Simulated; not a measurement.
A calculation on Ta2N (P-3m1, No. 164, 3 atoms in the cell; start mp-10196) returned lattice constant a 3.088 Å, lattice parameter c 4.860 Å, equilibrium volume per atom 13.38 Å³/atom.

Task: Which level of theory produced these numbers?
A. LDA
B. r²SCAN-D4
C. r²SCAN+rVV10
D. PBE-D4

Result: D, PBE-D4

The others give: r²SCAN+rVV10 3.064 Å, 4.891 Å, 13.26 Å³/atom; r²SCAN-D4 3.068 Å, 4.892 Å, 13.30 Å³/atom; LDA 3.061 Å, 4.788 Å, 12.95 Å³/atom.

Unless a cell is named, each level is at its own relaxed cell (LDA 12.95, PBE-D4 13.38, r²SCAN-D4 13.30, r²SCAN+rVV10 13.26 Å³/atom).

Caveats: the relaxation could not lower the start's symmetry, so the cell can be a saddle point above a distorted one (r²SCAN+rVV10, r²SCAN-D4, LDA, PBE-D4). The program's density-functional and Hartree–Fock values are scalar-relativistic unless marked +SOC, with PAW data made under PBE.

A start named mp-… is a Materials Project structure, which need not be a measured phase.
